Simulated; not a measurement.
**PBE against r2SCAN: SnTe, strain tensor (xx, yy, zz, yz, xz, xy) = (+0.75, +1.48, +0.23, −1.38, +0.30, −0.04) %**

Consider SnTe in the rock salt structure (space group Fm-3m, No. 225; a = 6.4093 Å). Axes: x, y, z lie along the cube axes.

(Cell as relaxed with PBE.)

Levels (PAW, earlier PAW set): PBE (420 eV, scalar-relativistic without spin-orbit coupling); r2SCAN (500 eV, without spin-orbit coupling).

Each level relaxes its own structure.

```csv
base,PBE,r2SCAN
volume per atom,32.91 Å³,32.33 Å³
lattice parameter a,640.9 pm,637.1 pm
band gap,0.05 eV,0.13 eV
```

The change: the symmetric strain tensor [0.0075 -0.0004 0.0030; -0.0004 0.0148 -0.0138; 0.0030 -0.0138 0.0023], atoms relaxed at fixed cell.

| quantity | PBE | r2SCAN |
|---|---|---|
| energy relative to the base (free energy F) | +4.5 meV/atom | +4.9 meV/atom |
| pressure (mean of the normal stresses, compression positive) | -0.9 GPa | -1.0 GPa |
| shortest interatomic distance | 321.2 pm | 319.3 pm |
| band gap | zero | zero |

PBE's energy relative to the base lies 0.4 meV/atom below r2SCAN's; PBE's shortest interatomic distance lies 1.9 pm above r2SCAN's (0.6 %); the two agree on the band gap. Neither level is exact; r2SCAN is the comparison here, not a measurement.

Spin-orbit coupling, missing from the scalar runs, can matter with Te. Whether these cells are dynamically stable was not tested. All final runs are without spin polarisation. A zero or small gap of SnTe can be the functional's error rather than a property of the material.
